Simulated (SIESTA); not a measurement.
A self-consistent single point of a (001) slab of Li2ZrN2 (cut from a parent of space group no. 164; 5 atoms in the cell) with SIESTA.

Method of the run: GGA PBEsol, numerical atomic orbitals DZP, PseudoDojo PBEsol standard norm-conserving potentials (rewritten from UPF to PSML) run with SIESTA.

```xyz
5
Lattice="3.2881 0.0000 0.0000 -1.6441 2.8476 0.0000 0.0000 0.0000 18.1810" Properties=species:S:1:pos:R:3 pbc="T T T"
Li     1.6441     0.9492    11.1810
Li     0.0000     1.8984     7.0000
Zr     0.0000     0.0000     9.0905
N      1.6441     0.9492     7.8746
N      0.0000     1.8984    10.3064
```

Reference input (self-consistent single point, DFT, GGA PBEsol, numerical atomic orbitals DZP, PseudoDojo PBEsol standard norm-conserving potentials (rewritten from UPF to PSML)): XC.functional = GGA; XC.authors = PBEsol; potentials = PseudoDojo PBEsol standard; PAO.BasisSize = DZP; PAO.EnergyShift = 0.01 Ry; MeshCutoff = 300 Ry; kgrid.MonkhorstPack = 8 8 1; OccupationFunction = FD; ElectronicTemperature = 232.09 K; PAO.Polarization.NonPerturbative = true; MaxSCFIterations = 150; SCF.Mixer.Method = Pulay. This run's input differs from it in these lines:

```diff
@@ -33,4 +33,4 @@
 %block kgrid.MonkhorstPack
-    8   0   0  0.0
-    0   8   0  0.0
+    4   0   0  0.0
+    0   4   0  0.0
     0   0   1  0.0
```

The program printed (abridged):

```
        iscf     Eharris(eV)        E_KS(eV)     FreeEng(eV)     dDmax    Ef(eV) dHmax(eV)
   scf:    1    -2293.105958    -2323.481514    -2323.481514  1.948858 -8.354472 14.601241
   scf:    2    -2336.362147    -2331.454803    -2331.454803  0.130288 -6.171138  6.598567
   scf:    3    -2331.808649    -2332.317274    -2332.317274  0.121555 -4.509203  1.787203
   scf:    4    -2332.415703    -2332.497007    -2332.497007  0.054616 -3.894229  0.748120
   scf:    5    -2330.845375    -2331.986573    -2331.986573  0.114303 -3.107720  2.755406
   [... 4 lines left out ...]
   scf:   10    -2332.538551    -2332.538522    -2332.538522  0.000428 -3.481526  0.010991
   scf:   11    -2332.538527    -2332.538527    -2332.538527  0.000254 -3.486272  0.004445
   scf:   12    -2332.538527    -2332.538527    -2332.538527  0.000043 -3.485032  0.000739
   scf:   13    -2332.538527    -2332.538527    -2332.538527  0.000008 -3.484830  0.000172
SCF Convergence by DM+H criterion
max |DM_out - DM_in|         :     0.0000081442
max |H_out - H_in|      (eV) :     0.0001723728
SCF cycle converged after 13 iterations

Using DM_out to compute the final energy and forces

siesta: E_KS(eV) =            -2332.5385

siesta: E_KS - E_eggbox =     -2332.5385

siesta: Atomic forces (eV/Ang):
     1    0.000013   -0.000008   -0.166581
     2   -0.000014    0.000008    0.166581
     3   -0.000000    0.000000    0.000000
     4   -0.000097    0.000056   -0.018547
     5    0.000097   -0.000056    0.018547
   Tot   -0.000000   -0.000000   -0.000000
   Max    0.166581
   Res    0.061202    sqrt( Sum f_i^2 / 3N )
   Max    0.166581    constrained

Stress tensor Voigt[x,y,z,yz,xz,xy] (kbar):       23.47       23.56        5.99        0.00       -0.00        0.08
   [... lines left out ...]
siesta: FreeEng =     -2332.538527
siesta: Cell volume =        170.235746 Ang**3
siesta:         -17.67444164        -15.63040266  kBar
   [... lines left out ...]

mulliken: Qtot =       28.000

Mulliken Atomic Populations:
Atom #   charge [q] valence [e]  Species
     1     0.235556    2.764444  Li
     2     0.235556    2.764444  Li
     3     1.111425   10.888575  Zr
     4    -0.791268    5.791268  N
     5    -0.791268    5.791268  N
 Total     0.000000

siesta: Electric dipole (a.u.)  =   -0.000000   -0.000000   -0.000000
siesta: Electric dipole (Debye) =   -0.000000   -0.000000   -0.000000
```

The run converged in 13 iterations. Against the reference run the free energy goes up by 11.4 meV/atom, the largest force goes from 0.160 to 0.167 eV/Å and the gap on the mesh goes from 1.255 to 1.233 eV.

The starting cell comes from a database of computed structures (which also holds hypothetical and non-ambient phases and stackings), without a prior relaxation at this level. The slab is cut from that crystal, and its faces are unrelaxed. Its lattice was rescaled by up to half a per cent. Spin polarisation is off, though cut faces can carry moments; a gap of a slab can lie between surface states. Values carry the incompleteness of an atom-centred basis.
